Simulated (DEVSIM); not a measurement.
Structure: Ti/ZrO2/p-Si capacitor, at 300 K.

| layer (left to right) | material | thickness (nm) | Na (cm⁻³) |
|---|---|---|---|
| 1 | ZrO2 | 3.20 | - |
| 2 | Si | 2300 | 6.5e16 |

Metal gate on the left, work function 4.33 eV. Fixed charge at the semiconductor interface 0 cm⁻² (in units of +e); no interface traps.

This is a model device: material constants are rounded textbook-type values typed into the input, and sizes, dopings and lifetimes were drawn at random. Values at 300 K; Nc and Nv go as T^1.5, mobilities as T to minus their exponent, the gap by Varshni's rule with the affinity fixed.

| parameter | ZrO2 | Si |
|---|---|---|
| gap (eV) | 5.7 | 1.124 |
| affinity (eV) | 2.6 | 4.05 |
| permittivity | 25 | 11.7 |
| Nc (cm⁻³) | - | 2.86e19 |
| Nv (cm⁻³) | - | 3.1e19 |
| Varshni α (eV/K) | - | 0.000473 |
| Varshni β (K) | - | 636 |

Model (solved in DEVSIM): 1D Poisson equation in equilibrium, Boltzmann statistics, complete ionisation; no quantum confinement or tunnelling. Metal contacts follow the ideal Schottky-Mott rule: no Fermi-level pinning, no interface dipoles.

The temperature was swept, all else fixed.

```json
[
 {"temperature (K)": "250", "flat-band voltage (V)": "-0.73", "minimum of the low-frequency capacitance (μF/cm²)": "___", "threshold voltage (band bending 2φF) (V)": "___"},
 {"temperature (K)": "300", "flat-band voltage (V)": "-0.68", "minimum of the low-frequency capacitance (μF/cm²)": "0.0908", "threshold voltage (band bending 2φF) (V)": "0.14"},
 {"temperature (K)": "350", "flat-band voltage (V)": "-0.64", "minimum of the low-frequency capacitance (μF/cm²)": "0.0969", "threshold voltage (band bending 2φF) (V)": "0.11"},
 {"temperature (K)": "400", "flat-band voltage (V)": "-0.59", "minimum of the low-frequency capacitance (μF/cm²)": "0.110", "threshold voltage (band bending 2φF) (V)": "0.07"},
 {"temperature (K)": "450", "flat-band voltage (V)": "-0.54", "minimum of the low-frequency capacitance (μF/cm²)": "0.120", "threshold voltage (band bending 2φF) (V)": "0.04"},
 {"temperature (K)": "500", "flat-band voltage (V)": "-0.49", "minimum of the low-frequency capacitance (μF/cm²)": "0.137", "threshold voltage (band bending 2φF) (V)": "0.00"}
]
```

What belongs in the gaps?


- 250, minimum of the low-frequency capacitance (μF/cm²): 0.0844
- 250, threshold voltage (band bending 2φF) (V): 0.17
